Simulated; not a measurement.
Spinel HgCr2O4 was calculated with PBE+U (PAW).

Numerical settings: plane-wave cutoff 500 eV, 8×8×8 k mesh, Fermi–Dirac smearing 0.05 eV, U_eff Cr 3.7 eV, spin-polarised with parallel moments, scalar-relativistic PAW data made under PBE.

Cell (relaxed at this level):

```xyz
14
Lattice="0.0000 4.4040 4.4040 4.4040 0.0000 4.4040 4.4040 4.4040 0.0000" Properties=species:S:1:pos:R:3 pbc="T T T"
Cr     3.3030     5.5049     3.3030
Cr     5.5049     3.3030     3.3030
Cr     3.3030     3.3030     5.5049
Cr     5.5049     5.5049     5.5049
Hg     0.0000     0.0000     0.0000
Hg     2.2020     2.2020     2.2020
O      5.3208     3.4871     5.3208
O      7.5228     5.6891     5.6891
O      5.3208     5.3208     3.4871
O      5.6891     7.5228     5.6891
O      3.4871     3.4871     3.4871
O      7.5228     7.5228     7.5228
O      3.4871     5.3208     5.3208
O      5.6891     5.6891     7.5228
```

**Question.** Predict the band gap.

**Answer.** 
- band gap = 1.22 eV (on the SCF k mesh)

Note: the magnetic order was assumed, not searched for or taken from measurement; the volume lies 6 % above that of the published cell.

Spin–orbit coupling is not included.

Cost on a shared machine: around 11 core-minutes (rough).

The program is a quantum-chemistry and plane-wave code.
